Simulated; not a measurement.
## Functionals side by side, with their cost (level): a (001) slab of CaF2 (cut from a parent of space group no. 225; 12 atoms in the cell)

Cell: a = 3.9004 Å, b = 5.5160 Å, c = 19.6531 Å, α = 90.00°, β = 90.00°, γ = 135.00°.

Program: an electronic-structure code, PAW files; each row names its functional.

Base settings: kpoints.mp_grid.grid = 5 4 1; hamiltonian.xc = pbe; hamiltonian.pseudopotentials = {kind: paw} (the program's default PAW files); scf.occupations.method = methfessel_paxton; scf.occupations.width = 0.1 eV; efield.axis = 3; efield.dipole_correction = true.

Differences are taken from r2SCAN, a reference of convenience: it is no measurement, and no ranking of the functionals follows.

Core times come from one kind of shared machine and are given to one figure; runs under 30 s give none.

The starting cell comes from a database of computed structures (which also holds hypothetical and non-ambient phases and stackings), without a prior relaxation at this level. The slab is cut from that crystal, and its faces are unrelaxed. Its atoms were displaced at random. Spin polarisation is off, though cut faces can carry moments; the slab shows no gap, though bulk CaF2 is a wide-gap insulator: a stoichiometric (001) cut of fluorite ends in Ca on one face and F on the other, and is polar. In the base run, forces exceed 1 eV/Å. Without a gap this mesh is coarse (it stands for a supercell whose shortest in-plane vector is 16 Å).

```csv
level,largest difference in the force on any atom (eV/Å),core time / reference (rough)
LDA (PW92),0.436,–
PBEsol,0.272,0.4
RPBE,0.572,0.4
revPBE,0.494,0.5
PBE,0.247,0.4
r2SCAN,0.000,1
```

Left out of this page: 1 run of the series failed or unconverged.

Keys are those of the program.
